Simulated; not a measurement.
Take TaC in the rock salt structure (space group Fm-3m, No. 225) as the base.

TaC is modelled in the cubic space group Fm-3m (No. 225), the rock salt structure, Pearson symbol cF8. Lattice parameters: a = 4.476 Å, b = 4.476 Å, c = 4.476 Å, α = 90.00°, β = 90.00°, γ = 90.00°. C on 4a is surrounded by 6 Ta at 2.238 Å (octahedral). Ta on 4b has 6 C at 2.238 Å and 12 Ta at 3.165 Å. (Neighbours: up to the widest gap in distance over summed covalent radii, below 1.35, at either atom; cation-cation and far metal-metal contacts left out.)
(The calculation used a cell of 2 atoms; values per cell refer to that cell.)

Calculations: PBE (plane waves to 420 eV, PAW, without spin-orbit coupling).

Base values:

| Quantity | Result |
|---|---|
| Density | 14.29 g/cm³ |
| Shortest interatomic distance | 2.238 Å |

The change: a negative pressure, −1 GPa.

**Question.** What does the calculation give for the density and shortest interatomic distance after the change?

**Answer.** The density decreases by 0.04 g/cm³ (14.29 g/cm³ → 14.25 g/cm³); the shortest interatomic distance goes up by 0.002 Å, from 2.238 Å to 2.240 Å.

Load acts through the strain it causes; cell and atoms are relaxed under it. Whether these cells are dynamically stable was not tested. All final runs are without spin polarisation. An odd electron count without spin: TaC.

The program is a code for electronic structure.
